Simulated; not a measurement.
N on the O site in HfSiO4 (I4_1/amd): one set of geometries, relaxed with PBE, evaluated (PAW, plane waves to 420 eV, 500 eV under r2SCAN) with PBE, r2SCAN.

Details: 96-site cell; 2×2×2 shifted k-points; start: the O site; charged states image-corrected; no spin–orbit coupling; energies good to tenths of an eV; flagged in the runs: a host whose relaxation on this sampling wasn't shown to rest.

| quantity | PBE | r2SCAN |
|---|---|---|
| host gap (eV) | 5.31 | ___ |
| ε(+1/0) above the VBM (eV) | 0.29 | ___ |
| ε(0/−1) above the VBM (eV) | 1.33 | ___ |
| largest moment on one atom at charge +1 (μB) | 0.97 | ___ |
| neutral formation energy against N2 molecule in a box, O2 molecule in a box (eV) | 5.25 | ___ |
| largest moment on one atom at charge 0 (μB) | 0.49 | ___ |

Q: Given the lower rungs, what does r2SCAN give?

A: 
- host gap (eV), r2SCAN: 5.87
- ε(+1/0) above the VBM (eV), r2SCAN: 0.54
- ε(0/−1) above the VBM (eV), r2SCAN: 1.76
- largest moment on one atom at charge +1 (μB), r2SCAN: 1.07
- neutral formation energy against N2 molecule in a box, O2 molecule in a box (eV), r2SCAN: 5.24
- largest moment on one atom at charge 0 (μB), r2SCAN: 0.54

The program is an electronic-structure code.
